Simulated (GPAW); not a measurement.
Input and output of a self-consistent single point for ZnS (R3m, 2 atoms in the cell) (GPAW).

Method of the run: PBE, GPAW PAW datasets PBE (gpaw-data 1.0.1) (plane waves; GPAW).

```yaml
crystal:
  lattice:
    - [0.00000, 2.71853, 2.71853]
    - [2.71853, 0.00000, 2.71853]
    - [2.71853, 2.71853, 0.00000]
  atoms:
    - { symbol: Zn, position: [0.00531, 0.00531, 0.00531] }
    - { symbol: S, position: [0.25000, 0.25000, 0.25000] }
```

Reference input (self-consistent single point, DFT PBE, plane waves, GPAW PAW datasets PBE (gpaw-data 1.0.1)): mode = pw; ecut = 800 eV; xc = PBE; kpts = 4 4 4; mesh shift (steps) = 0 0 0; occupations.name = fermi-dirac; occupations.width = 0.02 eV; nbands = -6; convergence.bands = -4; symmetry.symmorphic = false; symmetry.tolerance = 0.0005; maxiter = 120. This run's input differs from it in these lines:

```diff
@@ -14,3 +14,3 @@
             xc='PBE',
-            kpts={'size': (4, 4, 4), 'gamma': True},
+            kpts=(4, 4, 4),
             occupations={'name': 'fermi-dirac', 'width': 0.02},
```

Output, abridged:

```
     iter     time        total  log10-change:
                         energy   eigst   dens
iter:   1 --:--:--    -7.226269   +0.94
iter:   2 --:--:--    -7.197435   +0.23  -1.17
iter:   3 --:--:--    -6.928074   -0.86  -1.20
iter:   4 --:--:--    -6.943133   -1.65  -1.50
iter:   5 --:--:--    -6.974348   -1.53  -1.63
iter:   6 --:--:--    -6.957027   -3.34  -2.25
iter:   7 --:--:--    -6.968961   -3.52  -2.31
iter:   8 --:--:--    -6.925542   -2.01  -2.24
iter:   9 --:--:--    -6.925855   -3.16  -3.12
iter:  10 --:--:--    -6.925930c  -4.05  -3.30
iter:  11 --:--:--    -6.926018c  -4.64  -3.36
iter:  12 --:--:--    -6.925923c  -4.34  -3.55
iter:  13 --:--:--    -6.925917c  -6.12  -4.05c
iter:  14 --:--:--    -6.925914c  -5.61  -4.18c
iter:  15 --:--:--    -6.925913c  -7.05  -4.33c
iter:  16 --:--:--    -6.925913c  -7.52c -4.37c
Converged after 16 iterations.

Dipole moment: (-3.319317, -3.319317, -3.319317) |e|*Ang

Energy contributions relative to reference atoms: (reference = -59718.946550)

Kinetic:        +10.037087
Potential:       -8.620305
External:        +0.000000
XC:              -8.426532
Entropy (-ST):   -0.000000
Local:           +0.083838
SIC:             +0.000000
--------------------------
Free energy:     -6.925913
Extrapolated:    -6.925913

Showing only first 2 kpts
 Kpt  Band  Eigenvalues  Occupancy
  0     7      2.79128    2.00000
  0     8      2.83399    2.00000
  0     9      7.50502    0.00000
  0    10      9.10519    0.00000

  1     7      3.42936    2.00000
  1     8      3.42936    2.00000
  1     9      6.41177    0.00000
  1    10      9.87397    0.00000

Fermi level: 4.48697

Gap: 2.982 eV
Transition (v -> c):
  (s=0, k=1, n=8, [0.12, 0.12, 0.12]) -> (s=0, k=1, n=9, [0.12, 0.12, 0.12])
No difference between direct/indirect transitions
Energy (eV): -6.925913

Forces in eV/Ang:
  0 Zn   -0.16585   -0.16585   -0.16585
  1 S     0.16849    0.16849    0.16849

Stress tensor:
    -0.002230    -0.002529    -0.002529
    -0.002529    -0.002230    -0.002529
    -0.002529    -0.002529    -0.002230
Stress (GPa, Voigt): [-0.3573 -0.3573 -0.3573 -0.4052 -0.4052 -0.4052]
```

The run converged in 16 iterations. GPAW prints stress with tension positive. Against the reference run the free energy drops by 23.3 meV/atom, the pressure goes from 0.66 to 0.36 GPa, the largest force goes from 0.312 to 0.292 eV/Å and the gap on the mesh goes from 1.989 to 2.982 eV.

The starting cell has typed, rounded lattice constants, without a prior relaxation at this level. Its lattice was rescaled by up to half a per cent. One atom was moved a little off its site on purpose. Another mesh or the band path of this cell gives a smaller gap, so this value is not converged in the mesh.
